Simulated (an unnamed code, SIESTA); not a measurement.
A SIESTA input for a self-consistent single point of Ga2HgTe4 (P1, 7 atoms in the cell) (DFT, GGA PBEsol, numerical atomic orbitals DZP, PseudoDojo PBEsol standard norm-conserving potentials (rewritten from UPF to PSML)):

```
# files in the folder: Ga.psml Hg.psml Te.psml (PseudoDojo PBEsol standard)
SystemName  Ga2HgTe4
SystemLabel siesta

NumberOfAtoms                7
NumberOfSpecies              3
%block ChemicalSpeciesLabel
  1 31 Ga
  2 80 Hg
  3 52 Te
%endblock ChemicalSpeciesLabel
LatticeConstant              1.0 Ang
%block LatticeVectors
    -3.101610000    3.101610000    5.958955000
     3.101610000   -3.101610000    5.958955000
     3.101610000    3.101610000   -5.958955000
%endblock LatticeVectors
AtomicCoordinatesFormat      Bohr
%block AtomicCoordinatesAndAtomicSpecies
    -0.067362696    0.067175138   11.229161372  1
     5.902749307    0.067649895    5.582583143  1
    -0.015579052   -0.058096149    0.018265006  2
    -2.612632839    2.843329413    8.229308654  3
     2.843581445    2.612732480   14.333548030  3
     8.494815219    3.035359694   -3.070277716  3
     3.038003093    3.154242281    3.090198059  3
%endblock AtomicCoordinatesAndAtomicSpecies

XC.functional                GGA
XC.authors                   PBEsol
PAO.BasisSize                DZP
PAO.EnergyShift              0.005 Ry
MeshCutoff                   350 Ry
%block kgrid.MonkhorstPack
    3   0   0  0.0
    0   3   0  0.0
    0   0   3  0.0
%endblock kgrid.MonkhorstPack
OccupationFunction           FD
ElectronicTemperature        116.05 K

MaxSCFIterations             150
SCF.Mixer.Method             Broyden
SCF.Mixer.Weight             0.2
SCF.Mixer.History            8
SCF.DM.Tolerance             1.0E-05
Diag.ParallelOverK           true
WriteForces                  true
```

Translate this input to the unnamed code.

One input that does it (others would too):

Unnamed-code input:
```yaml
crystal:
  lattice:
    - [-3.10161000, 3.10161000, 5.95895500]
    - [3.10161000, -3.10161000, 5.95895500]
    - [3.10161000, 3.10161000, -5.95895500]
  atoms:
    - { symbol: Ga, position: [0.50432600, 0.49284900, -0.00001600] }
    - { symbol: Ga, position: [0.25364800, 0.75142200, 0.50931600] }
    - { symbol: Hg, position: [-0.00414500, -0.00051800, -0.00628500] }
    - { symbol: Te, position: [0.60795200, 0.14252100, 0.01968000] }
    - { symbol: Te, position: [0.85932000, 0.87901300, 0.46546100] }
    - { symbol: Te, position: [0.12261100, 0.58834000, 0.98360300] }
    - { symbol: Te, position: [0.40628900, 0.39637300, 0.52824100] }
kpoints:
  mp_grid:
    grid: [3, 3, 3]
hamiltonian:
  xc: pbesol
  pseudopotentials:
    paw: { folder: ./paw }
    kind: paw
scf:
  occupations:
    method: fermi_dirac
    width: 0.01
output:
  forces: true
  eigenvalues: true
  stress: true
```

Basis settings and potentials, where a program has them, do not carry over. This input uses DFT, PBEsol, plane waves, PAW files made with PBE.

The starting cell comes from a database of computed structures (which also holds hypothetical and non-ambient phases and stackings), without a prior relaxation at this level. For this run, on top of that: atoms moved at random.
